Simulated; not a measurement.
The reference is KTaO3 in the cubic perovskite structure (space group Pm-3m, No. 221; a = 3.985 Å).

Method: plane-wave PAW DFT at the PBEsol level (unnamed code 420 eV), no spin-orbit coupling.

For the base:

* **Density**: 7.03 g/cm³
* **Smallest direct gap**: 2.75 eV

The change: a hydrostatic pressure of 10 GPa.

Q: What happens to the density?

A: The density increases by 0.32 g/cm³ (7.03 g/cm³ → 7.35 g/cm³).

Q: The fundamental gap is indirect (valence band top at R, conduction band bottom at Γ). Estimate its mean deformation potential ΔEg/Δln V over this change.

A: The mean deformation potential ΔEg/Δln V of the indirect gap is -2.1 eV.

Q: What happens to the smallest direct gap?

A: The smallest direct gap goes up by 0.06 eV (2.75 eV → 2.81 eV).

Spin-orbit coupling, missing from the scalar runs, can matter with Ta. Load acts through the strain it causes; cell and atoms are relaxed under it. Whether these cells are dynamically stable was not tested. No other phases were tried under pressure.
